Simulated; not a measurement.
Band offsets of GaN less AlN at a (001) junction, both in the zinc blende type (AlN and GaN held in this type, which need not be the stable form) on the lattice of GaN strained by -3 %, plain interfaces, from a 6/6 superlattice relaxed at PBE. Every level ran on that geometry; hybrids on coarser meshes.

Values marked by level come from PBE (plane waves to 420 eV, PAW); r2SCAN (plane waves to 500 eV, PAW); HSE06 (plane waves to 420 eV, PAW); HSE06 with spin-orbit coupling (plane waves to 420 eV, PAW). Geometries and values that name no level are of the first. Values not marked SOC have no spin–orbit coupling; PBE gaps are too small against experiment. Its k-point mesh 8×8×1, Fermi–Dirac width 0.01 eV. HSE06 ran on meshes of its own (6×6×5, 6×6×4, 5×5×1, 5×5×4); its edges and gaps are taken over the mesh and over extra points off it, mostly where PBE has its edges.

```csv
level,valence offset (eV),conduction offset (eV),alignment
PBE,+0.86,-0.80,type I
r2SCAN,+0.92,-0.94,type I
"HSE06 edges, PBE line-up",___,___,___
HSE06,___,___,–
HSE06+SOC,___,___,___
```

Question: Complete the blanks.

Answer: 
- HSE06 edges, PBE line-up, valence offset (eV): +0.96
- HSE06 edges, PBE line-up, conduction offset (eV): -0.68
- HSE06 edges, PBE line-up, alignment: type I
- HSE06, valence offset (eV): +0.92
- HSE06, conduction offset (eV): -0.72
- HSE06+SOC, valence offset (eV): +0.92
- HSE06+SOC, conduction offset (eV): -0.72
- HSE06+SOC, alignment: type I

Against the last row, PBE's valence offset differs by -0.06 eV and its conduction offset by -0.08 eV (PBE less that row).
